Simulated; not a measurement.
Here is the system:

```
CELL_PARAMETERS angstrom
      4.67385     0.00000     0.00000
      0.00000     4.67385     0.00000
      0.00000     0.00000     2.90764
ATOMIC_POSITIONS crystal
  Ti 0.00000 0.00000 0.00000
  Ti 0.50000 0.50000 0.50000
  O  0.30548 0.30548 0.00000
  O  0.80548 0.19452 0.50000
  O  0.19452 0.80548 0.50000
  O  0.69452 0.69452 0.00000
```

No spin polarisation.

Computed with plane-wave PAW DFT at the PBEsol level (unnamed code 420 eV), no SOC. k-mesh 7×7×11 (Γ-centred); smearing 0.05 eV (Fermi–Dirac).

### Question
What is the computed pressure (mean of the normal stresses, compression positive)?

### Answer
-4.10 GPa.

### Question
What space group does the calculation give?

### Answer
P4_2/mnm (No. 136).

The cells carry an imposed strain or load. Stability against distortions was not tested. The final runs are not spin-polarised. The cell was made from TiO2 in the rutile structure (space group P4_2/mnm, No. 136) by this change: biaxial strain +1.80 %, plane normal [001], relaxed out of plane.
